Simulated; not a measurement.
Cubic perovskite PbTiO3 (cubic high-temperature phase), treated with PBEsol+SOC (PAW).

Run with plane-wave cutoff 520 eV, 8×8×8 k mesh, Fermi–Dirac smearing 0.01 eV, PAW data made under PBE.

Energies at three volumes about the minimum:

| V (Å³/atom) | E − E_lowest (meV/atom) |
|---|---|
| 11.795 | 2.97 |
| 12.036 | 0.00 |
| 12.277 | 2.76 |

Fit a parabola by hand: where is the minimum, what lattice constant follows, and what is the bulk modulus?

Slopes: (0.00 − 2.97)/(12.036 − 11.795) = -12.324 and (2.76 − 0.00)/(12.277 − 12.036) = 11.452 meV/Å³. Curvature E″ = 2 × (11.452 − (-12.324))/(12.277 − 11.795) = 98.656 meV/Å⁶. From the middle of the first interval, the slope vanishes at V0 = 11.9155 − (-12.324)/98.656 = 12.040 Å³/atom. B = V0 E″ = 12.040 × 98.656 meV/Å³ × 0.1602 GPa per meV/Å³ = 190 GPa. With 5 atoms in the cube, a = (5 × 12.040)^(1/3) = 3.919 Å. The full Birch–Murnaghan fit to all volumes gives V0 = 12.036 Å³/atom and B0 = 190 GPa.

Measured, for comparison: lattice constant a 3.93 Å (0 K, cubic phase extrapolated to 0 K; as tabulated in Bilc et al. (2008), arXiv:0805.0753).

Note: the relaxation could not lower the start's symmetry, so the cell can be a saddle point above a distorted one.

The program is a first-principles code.
